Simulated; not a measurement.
Defect calculation: H on the O site in an ordered model of crystalline InGaZnO4 (ordered Ga and Zn layers)

These are PBE, PAW (plane waves to 420 eV) values and carry that method's errors. A supercell of 189 sites (3×3×1 repeats of a cell of 21 atoms) was used; the energies come from a 2×2×1 Γ-centred sampling of its zone. Site at the start: the O(1) site. Finite-size correction: monopole term and site-potential alignment. Dielectric constants: PBE linear response of the host. Host gap at this level: 1.11 eV. Finite-size and sampling errors can reach tenths of an eV here. The semilocal functional narrows the gap, so deep levels can fall outside it. Spin–orbit coupling is left out, which matters little for band edges of O 2p and metal s character. Each state is the lowest found from its start.

Charges with a result: +1, 0, −1. Others weren't obtained, and one of them could lie lower, also by skipping a charge.

```json
[
 {"charge": "+1", "moment (μB)": "not spin-polarised", "point group": "–", "largest move off a lattice site (Å)": "0.11", "image correction with alignment (eV)": "0.06"},
 {"charge": "0*", "moment (μB)": "quenched", "point group": "C3v", "largest move off a lattice site (Å)": "0.10", "image correction with alignment (eV)": "–"},
 {"charge": "−1*", "moment (μB)": "not spin-polarised", "point group": "Cs", "largest move off a lattice site (Å)": "0.20", "image correction with alignment (eV)": "–"}
]
```

* At this level the carrier isn't localised at the defect: at charge 0 electrons occupy the conduction band; at charge −1 electrons occupy the conduction band. Such a state is shallow or no state of the defect, and this cell gives it no level.

Point groups are those of the whole cell at tolerances of 0.03 and 0.1 Å ("near" where only the looser one holds); none is given for unsettled states.

Starting moments that weren't kept: charge 0 began with 1 μB and ended with 0.0.

Flagged in the runs: a doubtful potential alignment, a host whose relaxation on this sampling wasn't shown to rest.
